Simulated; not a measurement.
# The (110) surface of zinc-blende CdTe in its 1x1 cell (cut with top plane Cd + Te, bottom plane Cd + Te), outermost plane spacing 2.34 Å in the ideal cut

Computed with PBE (plane waves to 420 eV, PAW).

Slab: 12 atoms, Cd6Te6, 11.7 Å thick at the start; k 6x4x1, smearing 0.025 eV, dipole-corrected; all atoms relaxed; symmetry of the start imposed; no spin, no spin-orbit, no U.

| Property | Result |
|---|---|
| surface energy (mean of both faces) | 0.20 J/m² |
| surface energy before relaxation | 0.42 J/m² |
| ionisation potential (bulk valence edge below the top vacuum level) | 5.44 eV |
| electron affinity (the ionisation potential less the bulk band gap) | 4.86 eV |
| gap of the slab on its k-mesh | 1.16 eV |
| highest filled level below the top vacuum level | 5.28 eV |
| energy released by relaxation | 0.85 eV |
| cost | about 14 core-minutes (a rough figure) |
